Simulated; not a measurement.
A structure of rock-salt TiN (0 0 1) on 3C silicon carbide (0 0 1) (film strained to the substrate, started from cuts of the bulks and a machine-learned relaxation; slabs C5Si6 and N6Ti6, which can lie off the formulas) off equilibrium:

```xyz
23
Lattice="3.0971 0.0000 -0.0148 0.0000 3.0971 -0.0056 -1.4205 1.5036 25.5102" Properties=species:S:1:pos:R:3 pbc="T T T"
C     -0.2130     1.6764     1.8914
C     -0.1243     1.6168     6.2854
C      1.3862     3.1848     4.0829
C     -0.0760     1.6643    10.6607
C      1.4618     3.1779     8.4709
Si    -0.1720     3.2186     3.0484
Si     1.3200     1.7646     0.8769
Si    -0.0945     3.1668     7.3793
Si     1.4156     1.6340     5.2014
Si    -0.1138     3.2346    11.7380
Si     1.4693     1.6321     9.5427
N     -0.3035     3.4842    16.3109
N      1.2483     1.9263    14.3038
N     -0.2805     3.4959    20.4765
N      1.2374     1.9602    18.3945
N     -0.1539     3.4167    24.6828
N      1.3248     1.9061    22.5548
Ti     1.2413     1.9379    16.3019
Ti    -0.2962     3.4403    14.2615
Ti     1.2659     1.9486    20.4444
Ti    -0.3127     3.5091    18.3904
Ti     1.3879     1.8628    24.5271
Ti    -0.2234     3.4528    22.5015
```

These are PBE (plane waves to 420 eV, PAW) values and carry that method's errors. Spin–orbit coupling is left out; the runs are not spin-polarised. Its k-point mesh 10×10×1, Fermi–Dirac width 0.05 eV.

Question: What forces act on the atoms (eV/Å, in the order given), and what is the pressure?

Answer: 
```
atom      Fx      Fy      Fz
----  ------  ------  ------
C1     0.025   0.166   1.216
C2     0.067   0.148  -0.141
C3     0.062   0.164   0.511
C4     0.039   0.169  -0.856
C5    -0.041   0.009  -0.764
Si6   -0.087  -0.029  -1.167
Si7    0.264  -0.033   1.178
Si8   -0.108   0.075   0.381
Si9   -0.088  -0.029   0.010
Si10   0.119  -0.248  -0.339
Si11  -0.101   0.165   0.891
N12   -0.013   0.004   0.093
N13    0.013  -0.202  -0.331
N14    0.003  -0.031  -0.428
N15    0.050  -0.072   0.092
N16   -0.149  -0.128  -0.990
N17    0.004  -0.008  -0.292
Ti18   0.016  -0.027   0.221
Ti19  -0.205   0.164   0.344
Ti20   0.087  -0.078   0.483
Ti21   0.133  -0.115  -0.008
Ti22  -0.128  -0.060  -0.710
Ti23   0.034  -0.004   0.605
```

Pressure: -2.40 GPa.
